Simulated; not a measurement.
Space group Fm-3m (No. 225); a = b = c = 5.1499 Å, α = β = γ = 90.00°

| atom | site | symmetry | x | y | z |
|---|---|---|---|---|---|
| Li | 4a | m-3m | 0.0000 | 0.0000 | 0.0000 |
| Cl | 4b | m-3m | 0.5000 | 0.5000 | 0.5000 |
(The calculation used a cell of 2 atoms; values per cell refer to that cell.)

With natural isotopes (mass variances Li 0.00146, Cl 0.000583) the relaxation-time lattice conductivity at 300 K is 3.1 W/(m K), from DFT at the PBE level (third-order constants from a 54-atom supercell out to 5.4 Å, harmonic mesh 6×6×6, k mesh 12×12×12, scattering mesh 17×17×17). These are populations in the relaxation-time approximation with three-phonon and isotope scattering only; the full solution with coherences gives 3.3 W/(m K) at 300 K.

Q: What does it become for isotopically pure material, and for ten times the natural mass disorder?

A: Pure: 3.2 W/(m K) (5 % higher). Tenfold disorder: 2.4 W/(m K) (21 % lower).
